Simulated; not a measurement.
A user runs the unnamed code on the (101) slab of CsPbCl3 (cut from a parent of space group no. 221; 10 atoms in the cell) and asks whether the run is sound. The aim is a self-consistent single point with DFT, PBEsol, plane waves, PAW files made with PBE.

Input as run:

Unnamed-code input:
```yaml
# CsPbCl3
crystal:
  lattice:
    - [5.679840, 0.000000, 0.000000]
    - [0.000000, 8.032507, 0.000000]
    - [0.000000, 0.000000, 20.024400]
  atoms:
    - { symbol: Cs, position: [-0.024224, 0.625341, 0.446195] }
    - { symbol: Cs, position: [-0.004611, 0.133238, 0.651280] }
    - { symbol: Pb, position: [0.488913, 0.121439, 0.452440] }
    - { symbol: Pb, position: [0.513338, 0.613158, 0.649486] }
    - { symbol: Cl, position: [0.484995, 0.361116, 0.351334] }
    - { symbol: Cl, position: [0.005872, 0.130936, 0.449603] }
    - { symbol: Cl, position: [0.504601, 0.886657, 0.349557] }
    - { symbol: Cl, position: [0.508669, 0.878010, 0.551035] }
    - { symbol: Cl, position: [-0.004563, 0.633521, 0.648137] }
    - { symbol: Cl, position: [0.527010, 0.366584, 0.551231] }
kpoints:
  mp_grid:
    grid: [3, 2, 1]
hamiltonian:
  xc: pbesol
  pseudopotentials:
    paw: { folder: ./paw }
    kind: paw
scf:
  occupations:
    method: fermi_dirac
    width: 0.0073 Ry
  convergence:
    dr2_threshold: 1.0e-02 eV
output:
  forces: true
  eigenvalues: true
  stress: true
```

Output (repeated stretches shortened):

```
WARN basis.ecutwfc = 420 eV, the default
WARN scf.convergence.dr2_threshold = 1e-2 eV is looser than this run's default, which is 1e-7 eV or tighter …
   [... lines left out ...]
Bands: 54, of which v1, the nominal top of the filled ones, is band 44 counted from 1 (43 counted from 0)
Symmetry: 1 space group operations
Space group: P1 (ITA 1), of the structure as read, at distance tolerance 9.7e-5 Å
k-points: 4 of 6 (time reversal used)
PAW frozen core: Cs, regenerated for the run's functional, and the local potential with it
PAW frozen core: Pb, regenerated for the run's functional, and the local potential with it
PAW frozen core: Cl, regenerated for the run's functional, and the local potential with it
Initial density: superposition of atomic densities (neutral atoms: chi_scale 0, normalization atom)
Initial wavefunctions: pseudopotential atomic-orbital guess
Eigensolver: davidson
Functional: x = pbesol(κ = 0.804, μ = 0.12345679012345678), c = pbesol(β = 0.046)
SCF iter   1: F=—  HF=-41066.936481 eV  |F-HF|=—  |Δ(HF+E_count)|=         —  Δρ=1.72e-2  dr2=1.30e1  ethr=3.10e-3  ⟨swp⟩=12.8  Hψ=1303  notcnv=0
all-band conjugate gradients solve this SCF's bands
preconditioner: auto → Resta (q_TF=auto, 1.847 Å⁻¹)
   [... lines left out ...]
SCF iter   5: F=—  HF=-41062.748606 eV  |F-HF|=—  |Δ(HF+E_count)|=   2.31e-2  Δρ=9.07e-4  dr2=5.14e-2  ethr=1.17e-4  ⟨swp⟩=4.0  Hψ=475  notcnv=0  defer=6
SCF iter   6: F=-41062.738450 eV  HF=-41062.743315 eV  |F-HF|=4.87e-3  |Δ(HF+E_count)|=   5.29e-3  Δρ=2.95e-4  dr2=5.75e-3  ethr=1.14e-5  ⟨swp⟩=21.5  Hψ=1752  notcnv=0
solved again in the potential of the output density, not every published eigenvalue holds within its bar: 213 eigenvalues moved, the lowest at band 0 …
SCF 1 converged in 6 iterations: F = -41062.738450 eV  dr2 = 5.75e-3
Free energy (F): -41062.738450 eV
Internal energy: -41062.701329 eV  (E = F + TS)
E sigma→0 (E₀):  -41062.719889 eV
Entropy (-TS):   -0.037121 eV (-3.712 meV/atom)
Fermi energy:    -1.078814 eV
--- Forces (eV/Å), atoms counted from 1 ---
  atom   1  Cs    -0.02288571    -0.00112514    -0.66022869
  atom   2  Cs    -0.01729667    -0.04385472    -0.84878698
  atom   3  Pb     0.09187925    -0.01818359    -3.00483901
  atom   4  Pb    -0.06614173     0.18632000    -1.32795110
  atom   5  Cl     0.04119459    -0.31899411     1.07762225
  atom   6  Cl    -0.11703719    -0.01729592     0.60451174
  atom   7  Cl    -0.01707052     0.33603233     1.11711616
   [... lines left out ...]
  atom  10  Cl    -0.03024943     0.88711970     1.41413893
--- Stress (GPa, compression-positive) ---
       -0.354282       0.058117       0.016208
        0.058118      -0.826410       0.029207
        0.016210       0.029207      -1.262289
  P = ⅓ Tr σ = -0.8143 GPa (-8.143 kbar)
  The stress holds the Pulay correction. Without it, at fixed plane waves, as pw.x and ABINIT print it: P = -0.8172 GPa
```

Q: Can these results be used? Check the input.

A: The run is not sound. The fault is a convergence threshold that is too loose. A loop that stops early leaves an energy error of second order in the density error, but errors of first order in forces and stress. To fix it, tighten the threshold. The run converged in 6 iterations without an error; against the sound input the free energy hardly moves (within 1 meV/atom), the largest force goes from 2.989 to 3.006 eV/Å and the gap on the mesh goes from 0.700 to 0.658 eV.

An input that runs soundly differs in these lines (not the only fix; some lines may just follow from the change or write a value another way):
```diff
-  convergence:
-    dr2_threshold: 1.0e-02 eV
```

With that input, the run converged in 11 iterations: free energy E − TS (on the zero of these files) -41062.7432 eV; gap on the k-point mesh 0.70 eV; pressure averaged over the cell with its vacuum -0.80 GPa; largest force (vector length) 2.989 eV/Å (DFT, PBEsol, plane waves, PAW files made with PBE).

On the sound input: the starting cell comes from a database of computed structures (which also holds hypothetical and non-ambient phases and stackings), without a prior relaxation at this level. The slab is cut from that crystal, and its faces are unrelaxed. Its atoms were displaced at random. Spin-orbit coupling is off. Spin polarisation is off, though cut faces can carry moments; a gap of a slab can lie between surface states. The two faces of this cut differ, and no dipole correction was used. Forces in this geometry exceed 1 eV/Å.
